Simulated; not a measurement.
Surface dipole of Cl on the unreconstructed (111) surface of fcc Ni, ferromagnetic against coverage, at the site 'top Ni', the lowest in the largest cell among the sites where it stayed whole and in place in three cells or more (slabs this thin don't tell apart sites within some 0.05 eV). This isn't the ground state: Cl on Ni(111) prefers the threefold hollows, so the values hold for Cl kept atop. Each cell holds one Cl; the change of the work function counts from the clean slab in the same cell, the adsorption energy from ½ Cl2(g) (no zero-point or thermal terms).

These are PBE (plane waves to 420 eV, PAW) values and carry that method's errors.

Slabs of 4 planes (6.0 Å), the lower half held, dipole-corrected, Fermi-Dirac smearing 0.1 eV, no spin-orbit coupling.

```csv
area an adsorbate A (Å²),k-mesh,Δφ (eV),E_ads (eV),height (Å),moment of the cell (μB)
21.5,7x7,1.05,-1.49,2.17,10.63
10.7,7x14,0.49,-0.80,2.27,5.37
5.4,14x14,-0.52,0.68,2.27,2.72
```

Q: Work out the dipole that each adsorbate adds along the outward normal, from the Helmholtz relation, and say how it changes with coverage.

A: A sheet of dipoles p at n = 1/A per area shifts the vacuum level, Δφ = −e n p/ε₀, so p = −ε₀ A Δφ/e with ε₀ = 0.005526 e/(V·Å) and 1 e·Å = 4.803 D. A = 21.5 Å²: p = -0.125 e·Å = -0.60 D. A = 10.7 Å²: p = -0.029 e·Å = -0.14 D. A = 5.4 Å²: p = 0.016 e·Å = 0.07 D. The dipole points into the surface at the lowest coverage (positive end inward, raising the work function) and changes sign, first at A = 5.4 Å².

Topping's model of dipoles that weaken each other is not fitted: it wants three cells n × n with a clear dipole that keeps its sign and shrinks with coverage.

Binding. From the thinnest to the densest layer E_ads moves by 2.17 eV: the densest layer is no longer bound against ½ Cl2. The k-meshes are equally dense in all cells, but the slabs are thin, which leaves some hundredths of an eV open.
